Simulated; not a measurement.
The parent structure is SnO$_{2}$ (space group P4_2/nmc, No. 137; a hypothetical phase, not in the database extracts checked; of the tetragonal-zirconia type, a three-dimensional network).

```
SnO2
1.0
    3.55777     0.00000     0.00000
    0.00000     3.55777     0.00000
    0.00000     0.00000     5.40266
Sn O
2 4
Direct
  0.00000   0.00000   0.00000
  0.50000   0.50000   0.50000
  0.00000   0.50000   0.18202
  0.00000   0.50000   0.68202
  0.50000   0.00000   0.31798
  0.50000   0.00000   0.81798
```

Computed with an electronic-structure code, PBEsol, PAW, cutoff 420 eV, scalar-relativistic without spin-orbit coupling.

For the base:

| Property | Value |
|---|---|
| Lattice parameter a | 3.558 Å |
| c/a ratio | 1.519 |
| Gap character | indirect, M → Γ |
| Electron mass | 0.17 mₑ along c, 0.14 mₑ across (at Γ) |

The change: a negative pressure, −2 GPa.

### Question
What does the calculation give for the lattice parameter a, c/a ratio, gap character and electron mass after the change?

### Answer
The lattice parameter a rises by 0.010 Å (3.558 Å → 3.568 Å); the c/a ratio rises by 0.008 to 1.527; the gap character stays indirect, M → Γ; the electron mass goes from 0.17 mₑ along c, 0.14 mₑ across (at Γ) to 0.16 mₑ along c, 0.14 mₑ across (at Γ).

Load acts through the strain it causes; cell and atoms are relaxed under it. Masses are band curvatures over ±0.01 Å⁻¹ around the edge. Whether these cells are dynamically stable was not tested. No dispersion term is included in the PBEsol runs.
